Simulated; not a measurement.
Reference: TlI (Pm-3m), PBEsol, rigid bands (plane waves, PAW, scalar-relativistic); axes and stresses refer to this cell.

```yaml
crystal:
  lattice:
    - [4.13681, 0.00000, 0.00000]
    - [0.00000, 4.13681, 0.00000]
    - [0.00000, 0.00000, 4.13681]
  atoms:
    - { symbol: Tl, position: [0.00000, 0.00000, 0.00000] }
    - { symbol: I, position: [0.50000, 0.50000, 0.50000] }
```

* **Seebeck coefficient, p-type 1e19 cm⁻³**: 455 μV/K
* **electron conductivity mass**: 0.34 mₑ
* **hole conductivity mass**: 0.52 mₑ

Q: Change: functional r2SCAN on the same cell. What happens to Seebeck coefficient, p-type 1e19 cm⁻³, electron conductivity mass, hole conductivity mass?

A: Seebeck coefficient, p-type 1e19 cm⁻³ moves little, to 463 μV/K; electron conductivity mass moves little, to 0.35 mₑ; hole conductivity mass moves little, to 0.53 mₑ.

Masses are for dilute carriers at 300 K, harmonic means over directions unless an axis is named. Seebeck coefficients are for the stated density at 300 K, with one relaxation time for all states and whether or not that doping can be reached. Spin-orbit coupling is left out unless a row names it; without it the gap and masses of crystals with these elements can be far off. 

Formula and space group known from diffraction (Crystallography Open Database), not checked to be the room-temperature form: TlI (Pm-3m).
